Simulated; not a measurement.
Consider a 16-atom cell of (Al,Ga)N started in the wurtzite structure, site fractions Al 0.250, Ga 0.750, short-range order -0.11 among the nearest mixed sites (0 is random, a negative value favours unlike neighbours), space group Pmc2_1 at the end, an ordered arrangement that its symmetry holds. Its start:

```yaml
crystal:
  lattice:
    - [6.38961, 0.00000, 0.00000]
    - [0.00000, 5.53143, 0.00000]
    - [0.00000, 0.00000, 5.16908]
  atoms:
    - { symbol: Ga, position: [0.00000, 0.33116, 0.99788] }
    - { symbol: Al, position: [0.50000, 0.33559, 0.00025] }
    - { symbol: Ga, position: [0.25359, 0.83308, 0.99936] }
    - { symbol: Ga, position: [0.74641, 0.83308, 0.99936] }
    - { symbol: Ga, position: [0.25359, 0.16692, 0.49936] }
    - { symbol: Ga, position: [0.74641, 0.16692, 0.49936] }
    - { symbol: Al, position: [0.50000, 0.66441, 0.50025] }
    - { symbol: Ga, position: [0.00000, 0.66884, 0.49788] }
    - { symbol: N, position: [0.00000, 0.33124, 0.37806] }
    - { symbol: N, position: [0.50000, 0.34252, 0.36911] }
    - { symbol: N, position: [0.25732, 0.82970, 0.37999] }
    - { symbol: N, position: [0.74268, 0.82970, 0.37999] }
    - { symbol: N, position: [0.25732, 0.17030, 0.87999] }
    - { symbol: N, position: [0.74268, 0.17030, 0.87999] }
    - { symbol: N, position: [0.50000, 0.65748, 0.86911] }
    - { symbol: N, position: [0.00000, 0.66876, 0.87806] }
```

The mixing enthalpy is taken against the end members in the wurtzite type, relaxed in the same cell and mesh.

Methods: PBE (plane waves to 420 eV, PAW); HSE06 (plane waves to 420 eV, PAW). Geometries and values that name no level are of the first. No spin–orbit coupling; PBE gaps are too small against experiment. Its k-point mesh 3×4×4, Fermi–Dirac width 0.01 eV. HSE06 ran on meshes of its own (2×3×3); its edges and gaps are taken over the mesh and over extra points off it, mostly where PBE has its edges.

| end member | weight | volume per atom (Å³) | PBE gap (eV) |
|---|---|---|---|
| AlN | 0.250 | 10.64 | 4.03 |
| GaN | 0.750 | 11.76 | 1.71 |

### Question
Predict the alloy's volume, bond lengths, mixing enthalpy and gap.

### Answer
| Quantity | Value |
|---|---|
| volume per atom | 11.47 Å³ |
| Ga–N bonds (within 1.22 times the sum of covalent radii) | 1.969 Å on average, from 1.959 to 1.978 (24) |
| Al–N bonds (within 1.22 times the sum of covalent radii) | 1.907 Å on average, from 1.904 to 1.914 (8) |
| mixing enthalpy per site of the mixed sublattice | 6 meV |
| departure of the mean lattice parameter from Vegard's line | under 0.15 %, inside the noise of the relaxations |
| PBE gap over the mesh and listed points off it | 2.28 eV |
| HSE06 gap (2×3×3 mesh) | 3.56 eV |
| gap bowing from this cell (PBE) | 0.1 eV |
| gap bowing from this cell (HSE06) | 0.0 eV |
